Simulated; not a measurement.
This concerns the energy change from cell B to cell A (net 2 F added and 1 Si added, other atoms rearranged, in a slab cell with eight atoms a plane). Reaction: cell B + Si (diamond) + 2 HF (gas) → cell A + H2 (gas). A negative value means that the right-hand side lies lower.

Cell A: a slab of Si (diamond, Fd-3m) cut along (100), 91 atoms, rectangular cell of 7.74 × 15.47 Å (119.7 Å²), symmetry P1 within 0.02 Å, 13.8 Å thick under 16 Å of vacuum, in-plane vectors held at the crystal's; planes from bottom to top: H8 | Si8H8 | Si8 × 7 | F7 | SiF | F2, its two faces unlike (dipole correction applied); added, foreign or displaced atoms, above the top plane and below the bottom plane and within the planes: three times SiF bound through Si to 3 Si at 2.36–2.43 Å; Si2F3 bound through Si to 3 Si at 2.37–2.42 Å; 16 times H bound to 1 Si at 1.50 Å; four times F bound to 1 Si at 1.62 Å; spin state with PBE: run without spin, k-point mesh 3×2×1.
```yaml
crystal:
  lattice:
    - [7.73533, 0.00000, 0.00000]
    - [0.00000, 15.47067, 0.00000]
    - [0.00000, 0.00000, 29.51627]
  atoms:
    - { symbol: Si, position: [0.00139, 0.98939, 0.30368] }
    - { symbol: Si, position: [0.00137, 0.23884, 0.30637] }
    - { symbol: Si, position: [0.00141, 0.48978, 0.30351] }
    - { symbol: Si, position: [0.00146, 0.73915, 0.30665] }
    - { symbol: Si, position: [0.50137, 0.98934, 0.30367] }
    - { symbol: Si, position: [0.50134, 0.23881, 0.30635] }
    - { symbol: Si, position: [0.50133, 0.49003, 0.30336] }
    - { symbol: Si, position: [0.50137, 0.73927, 0.30677] }
    - { symbol: Si, position: [0.25141, 0.01237, 0.34700] }
    - { symbol: Si, position: [0.25138, 0.26278, 0.34962] }
    - { symbol: Si, position: [0.25154, 0.51254, 0.34685] }
    - { symbol: Si, position: [0.25121, 0.76321, 0.34997] }
    - { symbol: Si, position: [0.75134, 0.01240, 0.34698] }
    - { symbol: Si, position: [0.75133, 0.26282, 0.34960] }
    - { symbol: Si, position: [0.75120, 0.51284, 0.34675] }
    - { symbol: Si, position: [0.75162, 0.76322, 0.34994] }
    - { symbol: Si, position: [0.25141, 0.13514, 0.39432] }
    - { symbol: Si, position: [0.25150, 0.38957, 0.39431] }
    - { symbol: Si, position: [0.25147, 0.63522, 0.39434] }
    - { symbol: Si, position: [0.25125, 0.88992, 0.39482] }
    - { symbol: Si, position: [0.75131, 0.13515, 0.39431] }
    - { symbol: Si, position: [0.75101, 0.38984, 0.39413] }
    - { symbol: Si, position: [0.75153, 0.63536, 0.39439] }
    - { symbol: Si, position: [0.75162, 0.88990, 0.39477] }
    - { symbol: Si, position: [0.00135, 0.13167, 0.44037] }
    - { symbol: Si, position: [0.00087, 0.38749, 0.44014] }
    - { symbol: Si, position: [0.00164, 0.63185, 0.44045] }
    - { symbol: Si, position: [0.00136, 0.88784, 0.44102] }
    - { symbol: Si, position: [0.50136, 0.13167, 0.44043] }
    - { symbol: Si, position: [0.50159, 0.38727, 0.44035] }
    - { symbol: Si, position: [0.50140, 0.63186, 0.44043] }
    - { symbol: Si, position: [0.50153, 0.88743, 0.44080] }
    - { symbol: Si, position: [0.00138, 0.01023, 0.49003] }
    - { symbol: Si, position: [0.00050, 0.25968, 0.48312] }
    - { symbol: Si, position: [0.00137, 0.50932, 0.48919] }
    - { symbol: Si, position: [0.00195, 0.75953, 0.48375] }
    - { symbol: Si, position: [0.50148, 0.00969, 0.48965] }
    - { symbol: Si, position: [0.50147, 0.25946, 0.48349] }
    - { symbol: Si, position: [0.50139, 0.50943, 0.48922] }
    - { symbol: Si, position: [0.50151, 0.75943, 0.48375] }
    - { symbol: Si, position: [0.25226, 0.01011, 0.53700] }
    - { symbol: Si, position: [0.25006, 0.26009, 0.52809] }
    - { symbol: Si, position: [0.25138, 0.50949, 0.53624] }
    - { symbol: Si, position: [0.25178, 0.76002, 0.52908] }
    - { symbol: Si, position: [0.75060, 0.01008, 0.53709] }
    - { symbol: Si, position: [0.75180, 0.25900, 0.52867] }
    - { symbol: Si, position: [0.75139, 0.50931, 0.53623] }
    - { symbol: Si, position: [0.75180, 0.75940, 0.52882] }
    - { symbol: Si, position: [0.25195, 0.14182, 0.57851] }
    - { symbol: Si, position: [0.25072, 0.37897, 0.57860] }
    - { symbol: Si, position: [0.25128, 0.63975, 0.57884] }
    - { symbol: Si, position: [0.25232, 0.87943, 0.57962] }
    - { symbol: Si, position: [0.74985, 0.14075, 0.57972] }
    - { symbol: Si, position: [0.75187, 0.37871, 0.57856] }
    - { symbol: Si, position: [0.75194, 0.63953, 0.57885] }
    - { symbol: Si, position: [0.75174, 0.87888, 0.57905] }
    - { symbol: Si, position: [0.00209, 0.18132, 0.61955] }
    - { symbol: Si, position: [0.00123, 0.33849, 0.61947] }
    - { symbol: Si, position: [0.00162, 0.68066, 0.61960] }
    - { symbol: Si, position: [0.00155, 0.83796, 0.61981] }
    - { symbol: Si, position: [0.49970, 0.18202, 0.62070] }
    - { symbol: Si, position: [0.50137, 0.33855, 0.61921] }
    - { symbol: Si, position: [0.50165, 0.67981, 0.61939] }
    - { symbol: Si, position: [0.50271, 0.83676, 0.61979] }
    - { symbol: H, position: [0.00146, 0.02682, 0.25693] }
    - { symbol: H, position: [0.00135, 0.89314, 0.29667] }
    - { symbol: H, position: [0.00147, 0.27189, 0.25872] }
    - { symbol: H, position: [0.00137, 0.14203, 0.30170] }
    - { symbol: H, position: [0.00178, 0.52746, 0.25681] }
    - { symbol: H, position: [0.00116, 0.39354, 0.29639] }
    - { symbol: H, position: [0.00151, 0.77178, 0.25892] }
    - { symbol: H, position: [0.00153, 0.64228, 0.30219] }
    - { symbol: H, position: [0.50133, 0.02675, 0.25691] }
    - { symbol: H, position: [0.50136, 0.89309, 0.29667] }
    - { symbol: H, position: [0.50125, 0.27192, 0.25871] }
    - { symbol: H, position: [0.50131, 0.14201, 0.30165] }
    - { symbol: H, position: [0.50091, 0.52803, 0.25672] }
    - { symbol: H, position: [0.50170, 0.39383, 0.29607] }
    - { symbol: H, position: [0.50135, 0.77187, 0.25904] }
    - { symbol: H, position: [0.50129, 0.64242, 0.30229] }
    - { symbol: F, position: [0.00775, 0.14564, 0.67117] }
    - { symbol: F, position: [0.00066, 0.37525, 0.67088] }
    - { symbol: F, position: [0.00159, 0.64451, 0.67113] }
    - { symbol: F, position: [0.99982, 0.87349, 0.67144] }
    - { symbol: F, position: [0.50253, 0.37686, 0.67033] }
    - { symbol: F, position: [0.50167, 0.64364, 0.67092] }
    - { symbol: F, position: [0.50667, 0.87000, 0.67180] }
    - { symbol: Si, position: [0.47324, 0.13241, 0.69567] }
    - { symbol: F, position: [0.36526, 0.19958, 0.72507] }
    - { symbol: F, position: [0.37320, 0.04231, 0.69584] }
    - { symbol: F, position: [0.65549, 0.11830, 0.71951] }
```

Cell B: a slab of Si (diamond, Fd-3m) cut along (100), 88 atoms, rectangular cell of 7.74 × 15.47 Å (119.7 Å²), symmetry Pma2 within 0.02 Å, 12.2 Å thick under 16 Å of vacuum, in-plane vectors held at the crystal's; planes from bottom to top: H8 | Si8H8 | Si8 × 7 | F8, its two faces unlike (dipole correction applied); added, foreign or displaced atoms, above the top plane and below the bottom plane and within the planes: four times Si2F2 bound through Si to 2 Si at 2.36 Å; 16 times H bound to 1 Si at 1.50 Å; spin state with PBE: run without spin, k-point mesh 3×2×1.
```
CELL_PARAMETERS angstrom
      7.73533     0.00000     0.00000
      0.00000    15.47067     0.00000
      0.00000     0.00000    28.10770
ATOMIC_POSITIONS crystal
  Si 0.00000 0.02211 0.31923
  Si 0.00000 0.27274 0.32211
  Si 0.00000 0.52211 0.31923
  Si 0.00000 0.77274 0.32211
  Si 0.50000 0.97789 0.31923
  Si 0.50000 0.22726 0.32211
  Si 0.50000 0.47789 0.31923
  Si 0.50000 0.72726 0.32211
  Si 0.25000 0.00000 0.36500
  Si 0.25000 0.25000 0.36787
  Si 0.25000 0.50000 0.36500
  Si 0.25000 0.75000 0.36787
  Si 0.75000 0.00000 0.36500
  Si 0.75000 0.25000 0.36787
  Si 0.75000 0.50000 0.36500
  Si 0.75000 0.75000 0.36787
  Si 0.24994 0.12283 0.41486
  Si 0.25006 0.37717 0.41486
  Si 0.24994 0.62283 0.41486
  Si 0.25006 0.87717 0.41486
  Si 0.75006 0.12283 0.41486
  Si 0.74994 0.37717 0.41486
  Si 0.75006 0.62283 0.41486
  Si 0.74994 0.87717 0.41486
  Si 0.00000 0.12099 0.46328
  Si 0.00000 0.37650 0.46328
  Si 0.00000 0.62099 0.46328
  Si 0.00000 0.87650 0.46328
  Si 0.50000 0.12350 0.46328
  Si 0.50000 0.37901 0.46328
  Si 0.50000 0.62350 0.46328
  Si 0.50000 0.87901 0.46328
  Si 0.00000 0.99900 0.51464
  Si 0.00000 0.24894 0.50858
  Si 0.00000 0.49900 0.51464
  Si 0.00000 0.74894 0.50858
  Si 0.50000 0.00100 0.51464
  Si 0.50000 0.25106 0.50858
  Si 0.50000 0.50100 0.51464
  Si 0.50000 0.75106 0.50858
  Si 0.25000 0.00000 0.56408
  Si 0.25000 0.25000 0.55603
  Si 0.25000 0.50000 0.56408
  Si 0.25000 0.75000 0.55603
  Si 0.75000 0.00000 0.56408
  Si 0.75000 0.25000 0.55603
  Si 0.75000 0.50000 0.56408
  Si 0.75000 0.75000 0.55603
  Si 0.25000 0.13042 0.60874
  Si 0.25000 0.36958 0.60874
  Si 0.25000 0.63042 0.60874
  Si 0.25000 0.86958 0.60874
  Si 0.75000 0.13042 0.60874
  Si 0.75000 0.36958 0.60874
  Si 0.75000 0.63042 0.60874
  Si 0.75000 0.86958 0.60874
  Si 0.00000 0.17152 0.65140
  Si 0.00000 0.32878 0.65145
  Si 0.00000 0.67152 0.65140
  Si 0.00000 0.82878 0.65145
  Si 0.50000 0.17122 0.65145
  Si 0.50000 0.32848 0.65140
  Si 0.50000 0.67122 0.65145
  Si 0.50000 0.82848 0.65140
  H  0.00000 0.11842 0.31198
  H  0.00000 0.98498 0.27007
  H  0.00000 0.36957 0.31717
  H  0.00000 0.23977 0.27208
  H  0.00000 0.61842 0.31198
  H  0.00000 0.48498 0.27007
  H  0.00000 0.86957 0.31717
  H  0.00000 0.73977 0.27208
  H  0.50000 0.01502 0.27007
  H  0.50000 0.88158 0.31198
  H  0.50000 0.26023 0.27208
  H  0.50000 0.13043 0.31717
  H  0.50000 0.51502 0.27007
  H  0.50000 0.38158 0.31198
  H  0.50000 0.76023 0.27208
  H  0.50000 0.63043 0.31717
  F  0.00000 0.13548 0.70555
  F  0.00000 0.36471 0.70563
  F  0.00000 0.63548 0.70555
  F  0.00000 0.86471 0.70563
  F  0.50000 0.13529 0.70563
  F  0.50000 0.36452 0.70555
  F  0.50000 0.63529 0.70563
  F  0.50000 0.86452 0.70555
```

Reference: Si (diamond, Fd-3m), 16 atoms in the cell, the relaxed perfect crystal repeated, atoms not moved again, k-point mesh 3×2×8 on the run's own vectors.

Reference: an isolated H2 molecule (singlet) in a box of 11 × 11 × 13 Å.

Reference: an isolated HF molecule (singlet) in a box of 11 × 11 × 13 Å.

Computed with an electronic-structure code (plane waves, PAW), its PAW set soft_1, cutoff 420 eV. The structures are at rest with PBE, within the held lattices; other levels are single points on them. HSE06 runs on coarser k-point meshes, mended by the PBE difference between the two meshes. Neutral cells; Fermi-Dirac smearing of at most 0.05 eV in the solids, energies taken to zero width. The lattices are those relaxed with PBE, so at other levels the solids can be strained, which adds to the spread. Larger cells are relaxed from a start prepared with the learned potential CHGNet, on a coarser mesh till forces fall under 0.03 eV/Å, which some starts already meet. A dispersion term (D3(BJ), or D4 for r2SCAN) was computed beside these levels and is taken off wherever the name lacks it. Space groups of crystals are read within 0.01 Å. No zero-point or thermal terms. The structures are the rest points that the relaxations reached, not proven lowest. Values are for these cell sizes. Cell B has symmetry Pma2 within 0.02 Å and got no random move, so less symmetric positions, which may lie lower, weren't tried.

Estimate the value that HSE06 returns for this input.

-2.69 eV, for cell B + Si (diamond) + 2 HF (gas) → cell A + H2 (gas).

List the value at the remaining levels and say how far they part.


```csv
Method,value (eV),less HSE06
PBE,-2.61,0.08
```

The levels shown span 0.08 eV, from HSE06 (-2.69) to PBE (-2.61).

The program is a quantum-chemistry and plane-wave code.
